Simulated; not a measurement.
SrO, response to strain

The reference is SrO in the rock salt structure (space group Fm-3m, No. 225).

```xyz
2
Lattice="0.0000 2.5612 2.5612 2.5612 0.0000 2.5612 2.5612 2.5612 0.0000" Properties=species:S:1:pos:R:3 pbc="T T T"
Sr     0.0000     0.0000     0.0000
O      2.5612     2.5612     2.5612
```

Cartesian axes are those of the cell as printed.

Strains are applied to the cell and any free atomic positions relax; under biaxial strain the out-of-plane vector relaxes too.

Calculations: PBEsol (PAW; 420 eV plane waves; no spin-orbit coupling).

Candidates:
(a) biaxial strain −2.00 %, plane normal [001], relaxed out of plane
(b) biaxial strain +0.50 %, plane normal [001], relaxed out of plane
(c) biaxial strain +2.00 %, plane normal [001], relaxed out of plane
(d) biaxial strain +3.00 %, plane normal [001], relaxed out of plane
(e) biaxial strain −1.50 %, plane normal [001], relaxed out of plane

Order them by out-of-plane strain, lowest first.

(d) biaxial strain +3.00 %, plane normal [001], relaxed out of plane (-1.48 %), (c) biaxial strain +2.00 %, plane normal [001], relaxed out of plane (-1.02 %), (b) biaxial strain +0.50 %, plane normal [001], relaxed out of plane (-0.27 %), (e) biaxial strain −1.50 %, plane normal [001], relaxed out of plane (+0.82 %), (a) biaxial strain −2.00 %, plane normal [001], relaxed out of plane (+1.11 %)

Whether these cells are dynamically stable was not tested.
